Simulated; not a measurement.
```xyz
31
Lattice="20.0000 0.0000 0.0000 0.0000 21.0000 0.0000 0.0000 0.0000 4.3822" Properties=species:S:1:pos:R:3 pbc="T T T"
W      5.7318     7.4092     0.0000
W      5.5798     8.9227     2.1911
W      5.5284    10.5000     0.0000
W      5.5798    12.0773     2.1911
W      5.7318    13.5908     0.0000
W      8.0134     5.8132     0.0000
W      7.7679     7.2774     2.1911
W      7.7223     8.9340     0.0000
W      7.7087    10.5000     2.1911
W      7.7223    12.0660     0.0000
W      7.7679    13.7226     2.1911
W      8.0134    15.1868     0.0000
W     10.0000     5.7530     2.1911
W     10.0000     7.3305     0.0000
W     10.0000     8.9164     2.1911
W     10.0000    10.5000     0.0000
W     10.0000    12.0836     2.1911
W     10.0000    13.6695     0.0000
W     10.0000    15.2470     2.1911
W     11.9866     5.8132     4.3822
W     12.2321     7.2774     2.1911
W     12.2777     8.9340     4.3822
W     12.2913    10.5000     2.1911
W     12.2777    12.0660     4.3822
W     12.2321    13.7226     2.1911
W     11.9866    15.1868     4.3822
W     14.2682     7.4092     4.3822
W     14.4202     8.9227     2.1911
W     14.4716    10.5000     4.3822
W     14.4202    12.0773     2.1911
W     14.2682    13.5908     4.3822
```

These are PBE (plane waves to 420 eV, PAW) values and carry that method's errors. Mesh 1×1×14. No spin polarisation, so a magnetic state wasn't tested. Isolated but for its images some 11 Å away. A model structure. It keeps the symmetry and period of its start, so it need not be a minimum against all distortions. Values not marked SOC lack spin–orbit coupling.

### Question
Say what this body is, and give its properties.

### Answer
Bare W wire along [110], 31 atoms a period. An idealised model, cut from the bulk lattice.
* **largest distance between nuclei across the axis**: 10.54 Å
* **energy over the bulk W**: +1239 meV/atom
* **PBE gap**: none (under 0.01 eV)
* **crossings of the Fermi level between Γ and the zone edge (49 points)**: 14, each for both spins (ideal conductance 14 × 2e²/h)
